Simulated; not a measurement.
```
CELL_PARAMETERS angstrom
      0.01552     4.42439     4.42355
      4.42439     0.01552     4.42355
      4.44219     4.44219    -0.00229
ATOMIC_POSITIONS crystal
  Zn 0.00000 0.00000 0.00000
  Mg 0.00000 0.00000 0.50000
  Cd 0.00000 0.50000 0.00000
  Mg 0.00000 0.50000 0.50000
  Cd 0.50000 0.00000 0.00000
  Mg 0.50000 0.00000 0.50000
  Zn 0.50000 0.50000 0.00000
  Zn 0.50000 0.50000 0.50000
  O  0.24785 0.24785 0.27358
  O  0.24985 0.24985 0.72750
  O  0.23675 0.74178 0.26347
  O  0.25822 0.76325 0.73653
  O  0.74178 0.23675 0.26347
  O  0.76325 0.25822 0.73653
  O  0.75015 0.75015 0.27250
  O  0.75215 0.75215 0.72642
```

The mixing enthalpy is taken against the end members in the rock salt type (which need not be the stable form of ZnO), relaxed in the same cell and mesh.

The numbers are results of PBE (plane waves to 420 eV, PAW), not measurements. Scalar-relativistic, without spin–orbit coupling; PBE gaps are too small against experiment. Its k-point mesh 4×4×4, Fermi–Dirac width 0.01 eV.

**Question.** Give the composition and order of this alloy cell, and its volume, bond lengths, mixing enthalpy and gap.

**Answer.** A 16-atom cell of (Mg,Zn,Cd)O started in the rock salt structure, site fractions Mg 0.375, Zn 0.375, Cd 0.250, short-range order -0.14 among the nearest mixed sites (0 is random, a negative value favours unlike neighbours), space group C2/m at the end, an ordered arrangement that its symmetry holds.
volume per atom: 10.83 Å³
O–Zn bonds: 2.223 Å on average, from 2.214 to 2.238 (18)
Mg–O bonds: 2.143 Å on average, from 2.114 to 2.197 (18)
Cd–O bonds: 2.311 Å on average, from 2.307 to 2.316 (12)
mixing enthalpy per site of the mixed sublattice: 97 meV
departure of the mean lattice parameter from Vegard's line: +0.3 %
PBE gap over the mesh and listed points off it: 1.12 eV
